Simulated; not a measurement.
# PBE against r2SCAN: Cs2O2, Cs → La

Start from Cs2O2 (space group Immm, No. 71; a = 4.378 Å, b = 6.587 Å, c = 7.645 Å; a cell from a computed database, its experimental status unchecked; with O–O pairs, as in a peroxide).

(Cell as relaxed with PBE.)

Levels (PAW): PBE (420 eV, scalar-relativistic without spin-orbit coupling); r2SCAN (500 eV, no spin-orbit coupling).

Each level relaxes its own structure.

```
base                  PBE    r2SCAN
---------------  --------  --------
volume per atom  27.56 Å³  26.30 Å³
band gap          1.68 eV   2.14 eV
```

Modification: full substitution Cs → La; the structure is relaxed again.

| quantity | PBE | r2SCAN |
|---|---|---|
| volume per atom | 18.26 Å³ | ? |
| band gap | zero | ? |

Predict the r2SCAN column.


- volume per atom, r2SCAN: 17.97 Å³
- band gap, r2SCAN: zero

PBE's volume per atom lies 0.284 Å³ above r2SCAN's (1.6 %); the two agree on the band gap. Neither level is exact; r2SCAN is the comparison here, not a measurement.

The magnetic state is the one reached from the starting moments; the real material's order can differ, and small cells can't hold many antiferromagnetic ones. Stability against distortions was not tested. As relaxed here, LaO is a hypothetical phase, not in the database extracts checked. Spin-polarised in the final run: r2SCAN LaO; the other runs are not.
